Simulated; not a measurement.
A structure of (SrS)6/(PbSe)6 rock salt (001) superlattice on SrS off equilibrium:

```xyz
24
Lattice="4.2829 0.0000 0.0000 0.0000 4.2829 0.0000 0.0000 0.0000 37.1060" Properties=species:S:1:pos:R:3 pbc="T T T"
Sr     0.0000     0.0000     0.0000
S      2.1414     2.1414     0.0000
Sr     2.1414     2.1414     3.0284
S      0.0000     0.0000     3.0284
Sr     0.0000     0.0000     6.0569
S      2.1414     2.1414     6.0569
Sr     2.1414     2.1414     9.0854
S      0.0000     0.0000     9.0854
Sr     0.0000     0.0000    12.1138
S      2.1414     2.1414    12.1138
Sr     2.1414     2.1414    15.1423
S      0.0000     0.0000    15.1423
Pb     0.0000     0.0000    18.2344
Se     2.1414     2.1414    18.2344
Pb     2.1414     2.1414    21.3903
Se     0.0000     0.0000    21.3903
Pb     0.0000     0.0000    24.5462
Se     2.1414     2.1414    24.5462
Pb     2.1414     2.1414    27.7021
Se     0.0000     0.0000    27.7021
Pb     0.0000     0.0000    30.8580
Se     2.1414     2.1414    30.8580
Pb     2.1414     2.1414    34.0139
Se     0.0000     0.0000    34.0139
```

Level of theory: PBE (plane waves to 420 eV, PAW). Spin–orbit coupling is left out. Its k-point mesh 7×7×1, Fermi–Dirac width 0.01 eV.

### Question
What forces act on the atoms (eV/Å, in the order given), and what is the pressure?

### Answer
| atom | Fx | Fy | Fz |
|---|---|---|---|
| Sr1 | 0.000 | 0.000 | 0.036 |
| S2 | 0.000 | 0.000 | -0.030 |
| Sr3 | 0.000 | 0.000 | 0.004 |
| S4 | 0.000 | 0.000 | 0.009 |
| Sr5 | 0.000 | 0.000 | -0.002 |
| S6 | 0.000 | 0.000 | -0.002 |
| Sr7 | 0.000 | 0.000 | 0.002 |
| S8 | 0.000 | 0.000 | 0.002 |
| Sr9 | 0.000 | 0.000 | -0.004 |
| S10 | 0.000 | 0.000 | -0.009 |
| Sr11 | 0.000 | 0.000 | -0.036 |
| S12 | 0.000 | 0.000 | 0.030 |
| Pb13 | 0.000 | 0.000 | -0.050 |
| Se14 | 0.000 | 0.000 | 0.111 |
| Pb15 | 0.000 | 0.000 | 0.062 |
| Se16 | 0.000 | 0.000 | 0.003 |
| Pb17 | 0.000 | 0.000 | 0.002 |
| Se18 | 0.000 | 0.000 | -0.011 |
| Pb19 | 0.000 | 0.000 | -0.002 |
| Se20 | 0.000 | 0.000 | 0.011 |
| Pb21 | 0.000 | 0.000 | -0.062 |
| Se22 | 0.000 | 0.000 | -0.003 |
| Pb23 | 0.000 | 0.000 | 0.050 |
| Se24 | 0.000 | 0.000 | -0.111 |

Pressure: 1.15 GPa.
